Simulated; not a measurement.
The parent structure is GaSb in the zinc blende structure (space group F-43m, No. 216; a = 6.0488 Å). Axes: x, y, z lie along the cube axes.

Structures relaxed with LDA, without spin-orbit coupling.

Base:

Simulated powder pattern, Cu Kα1, λ = 1.54056 Å (kinematic, ideal powder, no thermal factors, no anomalous dispersion; the 14 strongest lines at most, above 2 %, up to 2θ = 90°):

```tsv
2θ (°)	I/Imax (%)	hkl
25.48	100	(111)
29.51	5.8	(200)
42.22	73	(220)
49.97	47	(311)
61.24	12	(400)
67.43	19	(331)
69.43	2.0	(420)
77.20	24	(422)
82.86	14	(511)
```

The change: biaxial strain −1.50 %, plane normal [001], relaxed out of plane (Cartesian); in-plane vectors clamped, the third vector and the atoms free.

Q: Predict the new powder pattern. Index it with the second index (k) along the plane normal, and h and l in the plane.

A: 
Simulated powder pattern, Cu Kα1, λ = 1.54056 Å (kinematic, ideal powder, no thermal factors, no anomalous dispersion; the 14 strongest lines at most, above 2 %, up to 2θ = 90°):

| 2θ (°) | I/Imax (%) | hkl |
|---|---|---|
| 25.63 | 100 | (111) |
| 29.97 | 3.8 | (200) |
| 42.27 | 49 | (220) |
| 42.90 | 24 | (202) |
| 49.53 | 16 | (131) |
| 50.64 | 30 | (311) |
| 60.33 | 4.2 | (040) |
| 62.28 | 7.6 | (400) |
| 67.56 | 13 | (331) |
| 68.49 | 6.0 | (313) |
| 76.84 | 8.1 | (242) |
| 78.16 | 15 | (422) |
| 81.71 | 3.7 | (151) |
| 84.30 | 6.8 | (511) |

The indices refer to the base's conventional cell with its axes relabelled, so that k belongs to the plane normal (z) and h and l to the in-plane axes; one index is shown for lines that coincide. The space group is now I-4m2 (No. 119).

Whether these cells are dynamically stable was not tested.
